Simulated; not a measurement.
Here is the system:

```yaml
crystal:
  lattice:
    - [0.00000, 2.44357, 2.44357]
    - [2.44357, 0.00000, 2.44357]
    - [2.44357, 2.44357, 0.00000]
  atoms:
    - { symbol: Pb, position: [0.00000, 0.00000, 0.00000] }
```

Calculation: LDA, DFPT electron-phonon coupling, linearised Boltzmann equation (plane waves, PAW, scalar-relativistic). Condition of this run: functional LDA. Geometry: relaxed with this functional, without spin-orbit coupling.

Task: Predict λ, the logarithmic mean phonon energy and the superconducting Tc for μ* = 0.13 referred to 6.2 meV.

Result: λ = 1.10, ħω_log = 5.5 meV, Tc 4.7 K from the anisotropic Eliashberg equations. μ* is a chosen number, and Tc is 6.0 K at 0.08 and 4.0 K at 0.16.

A metal at this level (no band gap). The phonons are harmonic. Spin-orbit coupling is left out, which matters with elements this heavy. The self-energy correction of the phonons between q points moved λ by 3 %. The run warned that the eigensolver left some states short of its tolerance. Halving the electron mesh (28x28x28) moves the coupling by up to 1 %, Tc by up to 1 %. Smearing 0.20 eV; phonons on a 5x5x5 q mesh, which this run doesn't test.
